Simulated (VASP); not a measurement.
## Mg3Sb2: energy against strain

Mg3Sb2 (a-la2o3, P-3m1, 26.614 Å³/atom and stress up to 0.02 GPa in the relaxed cell, c along z) under a strain ε along c (axis z), the other axes held. PBE in VASP (plane waves, PAW), 480 eV, 8×8×4 Γ-centred mesh, Gaussian smearing 0.05 eV; ions are relaxed, or left where forces stay under 0.02 eV/Å, within the symmetry of each cell.

Here s stands for strain and y for E less E0.

| strain (%) | E less E0 (meV/atom) |
|---|---|
| -1.50 | 1.49 |
| -1.00 | 0.65 |
| -0.50 | 0.16 |
| 0.00 | 0.00 |
| 0.50 | 0.14 |
| 1.00 | 0.61 |
| 1.50 | 1.38 |
| 3.00 | ? |

### Question
Using a parabola, estimate the missing y at s = 3.00 from the other rows, showing the fit.

### Answer
Least squares gives y = -0.008 - 0.0307·s + 0.6405·s². Residuals (row less fit): 0.011, -0.013, -0.007, 0.008, 0.003, 0.008, -0.007; standard error 0.012 (degrees of freedom: 4). Twice the quadratic coefficient over the volume, 2 × 0.6405 meV × 10⁴ × 0.1602 / 26.614 Å³, is the elastic constant C33 = 77.1 ± 0.6 GPa (± standard error of the fit, which holds the terms cut off). At the withheld row, y = -0.008 - 0.0307 × 3.0 + 0.6405 × 3.0² = 5.664 meV/atom. The calculation gives 5.45 meV/atom, 0.214 meV/atom below the prediction (3.9 % of the range of y in the table). The row lies outside the fitted rows, so this is an extrapolation. From the scatter of the fitted rows alone, a prediction at this place has a standard error of 0.044 meV/atom, so the miss is 4.9 times that.

A polynomial of degree 3 through the 12 other runs of the series gives 5.45 there, so most of the miss is curvature that the fit leaves out. Spin-orbit coupling is left out, which can shift these values for the heavy elements here. Rows are the converged runs of the series near zero and its far end, less any whose ions stayed unrelaxed beside relaxed ones; series whose fitted rows scatter by over a few per cent of the range, as at a crossing or softening among them, aren't shown in this form. Most that stay on the fit to the last digits aren't either.
